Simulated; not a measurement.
MgTe, response to strain

The parent structure is MgTe in the zinc blende structure (space group F-43m, No. 216).

```
CELL_PARAMETERS angstrom
      0.00000     3.18405     3.18405
      3.18405     0.00000     3.18405
      3.18405     3.18405     0.00000
ATOMIC_POSITIONS crystal
  Mg 0.00000 0.00000 0.00000
  Te 0.25000 0.25000 0.25000
```

Cartesian axes are those of the cell as printed.

Strains are applied to the cell and any free atomic positions relax; under biaxial strain the out-of-plane vector relaxes too.

Method: DFT with LDA, PAW potentials and a 420 eV plane-wave cutoff, no spin-orbit coupling.

Candidates:
(a) biaxial strain −0.83 %, plane normal [111], relaxed out of plane
(b) biaxial strain −1.67 %, plane normal [111], relaxed out of plane
(c) biaxial strain −2.50 %, plane normal [111], relaxed out of plane
(d) biaxial strain +0.42 %, plane normal [111], relaxed out of plane

Question: Order them by out-of-plane strain, lowest first.

Answer: (d) biaxial strain +0.42 %, plane normal [111], relaxed out of plane (-0.35 %), (a) biaxial strain −0.83 %, plane normal [111], relaxed out of plane (+0.74 %), (b) biaxial strain −1.67 %, plane normal [111], relaxed out of plane (+1.48 %), (c) biaxial strain −2.50 %, plane normal [111], relaxed out of plane (+2.21 %)

Whether these cells are dynamically stable was not tested.
